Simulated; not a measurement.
An input for (CdSe)7/(HgS)7 zinc blende (110) superlattice on HgS (CdSe and HgS held in this type, which need not be the stable form):

Input:
```yaml
crystal:
  lattice:
    - [4.237471614, 0.0, 0.0]
    - [0.0, 5.989963099, 0.0]
    - [0.0, 0.0, 30.501334504]
  atoms:
    - { symbol: Cd, position: [0.0, 0.0, 0.0] }
    - { symbol: Se, position: [0.5, 0.25, 0.0] }
    - { symbol: Cd, position: [0.5, 0.5, 0.0733934] }
    - { symbol: Se, position: [0.0, 0.75, 0.0733934] }
    - { symbol: Cd, position: [0.0, 0.0, 0.1467869] }
    - { symbol: Se, position: [0.5, 0.25, 0.1467869] }
    - { symbol: Cd, position: [0.5, 0.5, 0.2201803] }
    - { symbol: Se, position: [0.0, 0.75, 0.2201803] }
    - { symbol: Cd, position: [0.0, 0.0, 0.2935737] }
    - { symbol: Se, position: [0.5, 0.25, 0.2935737] }
    - { symbol: Cd, position: [0.5, 0.5, 0.3669672] }
    - { symbol: Se, position: [0.0, 0.75, 0.3669672] }
    - { symbol: Cd, position: [0.0, 0.0, 0.4403606] }
    - { symbol: Se, position: [0.5, 0.25, 0.4403606] }
    - { symbol: Hg, position: [0.5, 0.5, 0.5117892] }
    - { symbol: S, position: [0.0, 0.75, 0.5117892] }
    - { symbol: Hg, position: [0.0, 0.0, 0.5812529] }
    - { symbol: S, position: [0.5, 0.25, 0.5812529] }
    - { symbol: Hg, position: [0.5, 0.5, 0.6507166] }
    - { symbol: S, position: [0.0, 0.75, 0.6507166] }
    - { symbol: Hg, position: [0.0, 0.0, 0.7201803] }
    - { symbol: S, position: [0.5, 0.25, 0.7201803] }
    - { symbol: Hg, position: [0.5, 0.5, 0.789644] }
    - { symbol: S, position: [0.0, 0.75, 0.789644] }
    - { symbol: Hg, position: [0.0, 0.0, 0.8591077] }
    - { symbol: S, position: [0.5, 0.25, 0.8591077] }
    - { symbol: Hg, position: [0.5, 0.5, 0.9285714] }
    - { symbol: S, position: [0.0, 0.75, 0.9285714] }
basis:
  ecutwfc: 420
  ecutrho_ratio: 4
  xc_grid: 2
kpoints:
  mp_grid: { grid: [7, 5, 1] }
hamiltonian:
  xc: pbe
  dispersion: none
  pseudopotentials: { kind: paw }
scf:
  n_extra_bands: 28
  occupations: { method: fermi_dirac, width: 0.01 }
output:
  forces: true
  stress: true
  eigenstates:
    kpoints:
      - [0, 0, 0]
      - [0, 0, 0.5]
      - [0.5, 0.5, 0]
      - [0.5, 0, 0]
      - [0, 0.5, 0]
    e_range: [-4.0, 6.0]
    localisation: true
relax:
  f_tol: 0.02
  max_steps: 60
  cell: { fix: [a, b, angles], stress_tol: 0.08 }
```

Computed with PBE (plane waves to 420 eV, PAW). Scalar-relativistic, without spin–orbit coupling. Its k-point mesh 7×5×1, Fermi–Dirac width 0.01 eV.

Q: What does the end of the output print (band table and long remarks left out, numbers rounded to eight decimals)?

A: 
```
SCF converged after 6 iterations
Free energy (F): -199084.115142 eV
Harris-Foulkes:  -199084.115142 eV  (|F-HF|=1.16e-10)
Internal energy: -199084.114427 eV  (E = F + TS)
E sigma→0 (E₀):  -199084.114784 eV
Entropy (-TS):   -0.000715 eV (-0.026 meV/atom)
Fermi energy:    7.234895 eV
--- Per-component energies (eV) ---
  E_band       = -9899.241107
  E_kinetic    = 9320.115411
  E_local      = -83891.354297  (includes V_loc(G=0)·N_el)
  E_nonlocal   = -3223.197191
  E_hartree    = 38966.882666
  E_xc         = -4179.614539
  E_vxc        = -4673.672512  (∫ρ·V_xc dr)
  E_paw        = -115773.768526  (= ΣΔE_a)
  E_vpaw       = -5364.900496  (= ΣTr[D̂ρ^β])
  E_aug_tail   = 0.002440  (compensation charges beyond the density's cutoff)
  E_ewald      = -40303.180391
  E_smearing   = -0.000715  (= −TS)
  E_closure    = 0.000000  (closes the sum)
  Σ components = -199084.115142   (vs F -199084.115142, Δ=0.00e0)
--- Forces (eV/Å), atoms counted from 1 ---
  atom   1  Cd     0.00000000    -0.00186288     0.00685296
  atom   2  Se     0.00000000    -0.01748284    -0.01906972
  atom   3  Cd    0.00000000     0.00699632     0.01958230
  atom   4  Se    0.00000000     0.01056963     0.00180621
  atom   5  Cd     0.00000000    -0.00994480    -0.00594925
  atom   6  Se     0.00000000     0.00162735    -0.00999497
  atom   7  Cd     0.00000000     0.01087300    0.00000000
  atom   8  Se     0.00000000    -0.00219604     0.00000000
  atom   9  Cd     0.00000000    -0.00994480     0.00594925
  atom  10  Se    0.00000000     0.00162735     0.00999497
  atom  11  Cd     0.00000000     0.00699632    -0.01958230
  atom  12  Se    0.00000000     0.01056963    -0.00180621
  atom  13  Cd     0.00000000    -0.00186288    -0.00685296
  atom  14  Se    0.00000000    -0.01748284     0.01906972
  atom  15  Hg     0.00000000    -0.01794553    -0.01097386
  atom  16  S     0.00000000     0.01283936     0.00832554
  atom  17  Hg    0.00000000     0.00782921    -0.00312931
  atom  18  S      0.00000000    -0.00123045    -0.00532028
  atom  19  Hg    0.00000000     0.00985351     0.00974005
  atom  20  S      0.00000000    -0.00595526     0.00032058
  atom  21  Hg     0.00000000     0.00072518    0.00000000
  atom  22  S     0.00000000     0.00000738     0.00000000
  atom  23  Hg    0.00000000     0.00985351    -0.00974005
  atom  24  S      0.00000000    -0.00595526    -0.00032058
  atom  25  Hg    0.00000000     0.00782921     0.00312931
  atom  26  S     0.00000000    -0.00123045     0.00532028
  atom  27  Hg     0.00000000    -0.01794553     0.01097386
  atom  28  S      0.00000000     0.01283936    -0.00832554
  max |Σ_I F_I| component: 3.27e-6 eV/Å
--- Stress (GPa, compression-positive) ---
        1.438741      0.000000      0.000000
       0.000000       0.959317      0.000000
       0.000000      0.000000      -0.004925
  P = ⅓ Tr σ = 0.7977 GPa (7.977 kbar)
--- Relaxed structure (3 steps of the walk, 3 accepted, 1 SCFs on fresh bases) ---
  F+E_penalty+E_count = -199084.11514180 eV   max|allowed force component| = 1.958e-2 eV/Å   (the final SCF, on the basis selected at the relaxed cell)
  cell:  # Å, volume = 778.6146 Å³
    - [4.23747161, 0.0, 0.0]
    - [0.0, 5.98996310, 0.0]
    - [0.0, 0.0, 30.67549707]
  atoms:
    - { symbol: Cd, position: [0.0, -0.01463508, -0.00226702] }
    - { symbol: Se, position: [0.5, 0.25150052, -0.00090967] }
    - { symbol: Cd, position: [0.5, 0.48626248, 0.07274367] }
    - { symbol: Se, position: [0.0, 0.75175737, 0.07217267] }
    - { symbol: Cd, position: [0.0, -0.01385495, 0.14617839] }
    - { symbol: Se, position: [0.5, 0.25094004, 0.14651686] }
    - { symbol: Cd, position: [0.5, 0.48651473, 0.22018030] }
    - { symbol: Se, position: [0.0, 0.75156645, 0.22018030] }
    - { symbol: Cd, position: [0.0, -0.01385495, 0.29418221] }
    - { symbol: Se, position: [0.5, 0.25094004, 0.29384374] }
    - { symbol: Cd, position: [0.5, 0.48626248, 0.36761693] }
    - { symbol: Se, position: [0.0, 0.75175737, 0.36818793] }
    - { symbol: Cd, position: [0.0, -0.01463508, 0.44262762] }
    - { symbol: Se, position: [0.5, 0.25150052, 0.44127027] }
    - { symbol: Hg, position: [0.5, 0.50679571, 0.51369268] }
    - { symbol: S, position: [0.0, 0.75478178, 0.51285045] }
    - { symbol: Hg, position: [0.0, 0.00647890, 0.58177856] }
    - { symbol: S, position: [0.5, 0.25571926, 0.58229569] }
    - { symbol: Hg, position: [0.5, 0.50685803, 0.65119741] }
    - { symbol: S, position: [0.0, 0.75689802, 0.65098603] }
    - { symbol: Hg, position: [0.0, 0.00646895, 0.72018030] }
    - { symbol: S, position: [0.5, 0.25644570, 0.72018030] }
    - { symbol: Hg, position: [0.5, 0.50685803, 0.78916319] }
    - { symbol: S, position: [0.0, 0.75689802, 0.78937457] }
    - { symbol: Hg, position: [0.0, 0.00647890, 0.85858204] }
    - { symbol: S, position: [0.5, 0.25571926, 0.85806491] }
    - { symbol: Hg, position: [0.5, 0.50679571, 0.92666792] }
    - { symbol: S, position: [0.0, 0.75478178, 0.92751015] }
```

Cost: about 11 core-minutes (a rough figure).
